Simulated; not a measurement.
## A computed series for Li2S: response to strain

Base system: Li2S in the anti-fluorite structure (space group Fm-3m, No. 225; a = 5.6549 Å). Axes: x, y, z lie along the cube axes.

Strains are applied to the cell and any free atomic positions relax; under biaxial strain the out-of-plane vector relaxes too.

Level of theory: PBEsol (plane waves to 420 eV, PAW, spin-orbit coupling left out).

| biaxial strain, plane normal [001], relaxed out of plane (%) | out-of-plane strain (%) |
|---|---|
| 0 | 0.00 |
| 0.5 | -0.24 |
| 1 | ? |
| 1.5 | -0.68 |
| 2 | -0.90 |
| 2.5 | -1.11 |
| 3 | -1.32 |

### Question
Fit ε⊥ = −νε + γε² (strains in %) to the rows shown and predict the withheld row.

### Answer
Least squares on the printed values gives ν = 0.47 (the biaxial Poisson response) and γ = 0.011 (largest residual 0.01 %); this predicts -0.46 %, and the run gives -0.47 %, in agreement.

No phonon test of stability was made.

The program is an electronic-structure code.
